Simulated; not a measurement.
Al2Cu, alloy series

The parent structure is Al2Cu (space group I4/mcm, No. 140; a = 6.060 Å, c = 4.875 Å).

The other end (x = 1) is Al2Pt (space group I4/mcm, No. 140; a hypothetical phase, not in the database extracts checked): 16.43 Å³/atom, gap zero; this end may not be an ambient phase.

Pt replaces a fraction x of Cu; each row is one arrangement (x, atoms in the cell, starting space group or random), fully relaxed.

The values are results of an electronic-structure code, PBE, PAW, cutoff 420 eV, no SOC, not measurements.

Notes on the quantities. mixing energy: to 0.01 eV only: unlike meshes or grids; against an end that may be hypothetical.

```json
[
 {"variant": "base", "mixing energy": "–", "volume per atom": "14.92 Å³"},
 {"variant": "x(Pt) = 0.25, 12 atoms, P422", "mixing energy": "-0.01 eV/atom", "volume per atom": "15.31 Å³"},
 {"variant": "x(Pt) = 0.5, 12 atoms, P4/mcc", "mixing energy": "+0.02 eV/atom", "volume per atom": "15.84 Å³"},
 {"variant": "x(Pt) = 0.5, 6 atoms, I422", "mixing energy": "-0.02 eV/atom", "volume per atom": "15.67 Å³"},
 {"variant": "x(Pt) = 0.5, 12 atoms, Cmme", "mixing energy": "+0.02 eV/atom", "volume per atom": "15.83 Å³"},
 {"variant": "x(Pt) = 0.75, 12 atoms, C222", "mixing energy": "0.00 eV/atom", "volume per atom": "16.12 Å³"},
 {"variant": "x(Pt) = 0.75, 12 atoms, P422", "mixing energy": "0.00 eV/atom", "volume per atom": "16.13 Å³"},
 {"variant": "x(Pt) = 0.75, 12 atoms, C2", "mixing energy": "-0.01 eV/atom", "volume per atom": "16.10 Å³"}
]
```

Each cell is one ordered arrangement of few atoms, which overstates ordering effects compared with a random alloy. Stability against distortions was not tested. The final runs are not spin-polarised. Al8Cu3Pt, Al4CuPt and Al8CuPt3 have a high density of states at the Fermi level and may be magnetic at this level.
